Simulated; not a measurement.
The parent structure is Si (space group P6_3/mmc, No. 194; a = 3.851 Å, c = 6.365 Å; a cell from a computed database, its experimental status unchecked). Axes: x lies along a and z along c of the hexagonal cell.

Computed with PBE (plane waves to 420 eV, PAW, no spin-orbit coupling), earlier PAW set.

Perturbation: uniaxial strain ε_yy = +4.12 %, all other strain components held at zero, atoms relaxed at fixed cell.

Predict the stress tensor and what it implies for the stiffness.

Stress of the strained cell less that of the base (GPa, compression positive):
```
  -1.68    0.00    0.00
   0.00   -6.86    0.00
   0.00    0.00   -1.21
```

Then −Δσ_ii/ε with ε = 0.0412 gives secant stiffness values (nonlinear terms included at this strain): C22 ≈ 166 GPa, C12 ≈ 41 GPa and C23 ≈ 29 GPa.

As a check, the harmonic strain energy −½ V₀ Δσ:ε is 18 meV/atom; the computed energy rise is 19 meV/atom.

Stability against distortions was not tested. This is not the structure that Si has at room temperature and ambient pressure.

The program is a quantum-chemistry and plane-wave code.
